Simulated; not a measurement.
Base system: Be in the hcp (Mg type) structure (space group P6_3/mmc, No. 194; relaxed with 0.1 eV smearing).

```
Be
1.0
    2.26274     0.00000     0.00000
   -1.13137     1.95959     0.00000
    0.00000     0.00000     3.56641
Be
2
Direct
  0.66667   0.33333   0.75000
  0.33333   0.66667   0.25000
```

Cartesian axes are those of the cell as printed.

Method: PBE, PAW, 420 eV (no spin-orbit coupling).

Strains are applied to the cell and any free atomic positions relax.

One change was made to it. Results:

The shortest interatomic distance shrinks by 1.0 pm (221.1 pm → 220.1 pm); the energy increases by 5.3 meV/atom; the pressure (mean of the normal stresses, compression positive) goes from zero to 3.2 GPa.

Q: Which of these changes matches the shifts?
(A) uniaxial strain ε_xx = +2.00 %
(B) uniaxial strain ε_xx = −0.50 %
(C) uniaxial strain ε_xx = −2.50 %

A: C, uniaxial strain ε_xx = −2.50 %. For comparison, the energy relative to the base in the other runs: uniaxial strain ε_xx = −0.50 % gives +0.2 meV/atom; uniaxial strain ε_xx = +2.00 % gives +2.9 meV/atom.

Whether these cells are dynamically stable was not tested.
